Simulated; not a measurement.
## AlN under load (space group I-4m2): band-edge transport data

Given:

```
AlN
1.0
    0.00000     2.12543     2.25370
    2.12543     0.00000     2.25370
    2.12543     2.12543     0.00000
Al N
1 1
Direct
  0.00000   0.00000   0.00000
  0.25000   0.25000   0.25000
```

These are r2SCAN with spin-orbit coupling, rigid bands (plane waves, PAW) values and carry that method's errors. Condition of this run: biaxial stress in (001) of 9 GPa (compression positive) (the target of the relaxation). How the cell was made: cell and atoms relaxed with PBEsol, then loaded as said.

| Quantity | Value |
|---|---|
| band gap | 3.76 eV |
| electron conductivity mass (300 K, dilute) | 0.39 (x), 0.39 (y), 0.36 (z) mₑ |
| hole conductivity mass (300 K, dilute) | 0.88 (x), 0.88 (y), 2.0 (z) mₑ |
| effective density of states N_c (300 K) | 1.3e19 cm⁻³ |
| effective density of states N_v (300 K) | 2.9e20 cm⁻³ |
| density-of-states mass, electrons | 0.63 mₑ |
| density-of-states mass, holes | 5.1 mₑ |
| Seebeck coefficient, n-type 1e19 cm⁻³, 300 K | -237 μV/K |
| best n-type power factor at 300 K for τ = 10 fs (best axis; densities from 1e16 to 1e21 cm⁻³ tried, whether or not they can be reached) | 5.4 μW/(cm·K²) at 3e19 cm⁻³ |
| Seebeck coefficient, p-type 1e19 cm⁻³, 300 K | 493 μV/K |

Rigid bands; masses and Seebeck coefficients take one relaxation time τ for all states and one kind of carrier; polarons and phonon drag are left out. Geometry: cell and atoms relaxed with PBEsol.

AlN under load (space group I-4m2) is not the form stable at room temperature and pressure; it is a metastable, high-pressure, high- or low-temperature or hypothetical form.
